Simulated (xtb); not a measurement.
xtb 6.7.1, GFN1-xTB: Ni(Br)(fmdH)(NH3)2 ([NH3]->[Ni]1(<-[NH3])([Br])[NH]C=[NH]->1), charge 0, multiplicity 3, 16 atoms. The geometry is a generated start, not checked to be a minimum at this level.

```
Item                                                                                                           Result
------------------------  -------------------------------------------------------------------------------------------
method                                                                                                       GFN1-xTB
--acc                                                                                                     1 (default)
--etemp (K)                                                                                             300 (default)
detailed input (--input)  none: ANC optimiser, Lindh (1995) Hessian, microcycle=20, maxdispl=1.0, hlow=0.01 (default)
basis functions                                                                                                    58
valence electrons                                                                                                  50
```

```xyz
16

Ni    -0.2239     0.5271    -0.2133
Br    -0.7867     2.4182    -1.2988
C     -0.9322    -0.5857     1.8816
N     -1.4088     0.5571     1.4468
N     -0.0199    -1.1265     1.1177
H     -1.2776    -1.0466     2.8191
H     -2.1077     1.0212     2.0125
H      0.3586    -2.0147     1.4206
N      1.9551     0.9691    -0.1277
H      2.3820     0.5350     0.6840
H      2.0642     1.9780    -0.0571
H      2.4503     0.6592    -0.9575
N     -0.5608    -0.8184    -1.9716
H     -1.0346    -1.6656    -1.6758
H      0.2958    -1.0825    -2.4468
H     -1.1541    -0.3250    -2.6338
```

Charge 0 and multiplicity 3 are set for this test and not shown to be the ground state. GFN-xTB has no spin term: --uhf 2 sets the occupations alone.

The structure is relaxed from this start with --opt LEVEL for the levels crude, sloppy, loose, lax, normal, tight, vtight, extreme, once each. Up to the end of the extreme run atoms move by at most 2.0 Å along an axis.

Task: Choose the cheapest level whose final energy lies within 5 meV of that of extreme.

Result: lax: 65 cycles against 86, ending 1.8 meV above.

```tsv
level	cycles	energy above the extreme run (meV)	gradient norm (eV/Å)
crude	4	140	0.34
sloppy	10	120	0.27
loose	19	97	0.17
lax	65	1.8	0.069
normal	75	0.12	0.020
tight	77	0.048	0.041
vtight	80	0.021	0.0027
extreme	86	—	0.0023
```
